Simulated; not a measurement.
## A computed series for GaN: response to strain

The parent structure is GaN in the wurtzite structure (space group P6_3mc, No. 186).

```yaml
crystal:
  lattice:
    - [3.18312, 0.00000, 0.00000]
    - [-1.59156, 2.75667, 0.00000]
    - [0.00000, 0.00000, 5.18363]
  atoms:
    - { symbol: Ga, position: [0.66667, 0.33333, 0.00099] }
    - { symbol: Ga, position: [0.33333, 0.66667, 0.50099] }
    - { symbol: N, position: [0.66667, 0.33333, 0.62421] }
    - { symbol: N, position: [0.33333, 0.66667, 0.12421] }
```

Cartesian axes are those of the cell as printed.

Strains are applied to the cell and any free atomic positions relax; under biaxial strain the out-of-plane vector relaxes too; under stress the whole cell relaxes.

Calculations: r2SCAN, scalar-relativistic without spin-orbit coupling.

| variant | shortest interatomic distance | electron mass | space group |
|---|---|---|---|
| base | 1.946 Å | 0.17 mₑ along c, 0.19 mₑ across (at Γ) | P6_3mc (No. 186) |
| biaxial strain −3.37 %, plane normal [001], relaxed out of plane | 1.907 Å | (withheld) | P6_3mc (No. 186) |
| biaxial strain −1.74 %, plane normal [001], relaxed out of plane | (withheld) | 0.17 mₑ out of plane, 0.20 mₑ in plane (at Γ) | P6_3mc (No. 186) |
| biaxial strain +0.79 %, plane normal [001], relaxed out of plane | 1.955 Å | 0.17 mₑ out of plane, 0.18 mₑ in plane (at Γ) | P6_3mc (No. 186) |
| biaxial strain +0.95 %, plane normal [001], relaxed out of plane | 1.956 Å | 0.17 mₑ out of plane, 0.18 mₑ in plane (at Γ) | P6_3mc (No. 186) |
| isotropic strain −0.87 % | 1.929 Å | 0.18 mₑ along c, 0.20 mₑ across (at Γ) | P6_3mc (No. 186) |
| isotropic strain −0.69 % | 1.932 Å | 0.18 mₑ along c, 0.20 mₑ across (at Γ) | P6_3mc (No. 186) |
| tensor shear ε_xy = −2.34 % | 1.938 Å | 0.17 mₑ along z, 0.19 mₑ across (at Γ) | P2_1 (No. 4) |
| uniaxial stress, 2 GPa tension along x | 1.946 Å | 0.17 mₑ along z, 0.19 mₑ across (at Γ) | Cmc2_1 (No. 36) |
| uniaxial stress, 1 GPa compression along x | 1.944 Å | 0.17 mₑ along z, 0.19 mₑ across (at Γ) | Cmc2_1 (No. 36) |

Some entries are withheld; estimate them.


- biaxial strain −3.37 %, plane normal [001], relaxed out of plane, electron mass: 0.16 mₑ out of plane, 0.22 mₑ in plane (at Γ)
- biaxial strain −1.74 %, plane normal [001], relaxed out of plane, shortest interatomic distance: 1.925 Å

The levels and masses belong to the bands next to the band gap. Masses are band curvatures over ±0.01 Å⁻¹ around the edge. Stability under load was not tested beyond the relaxation.
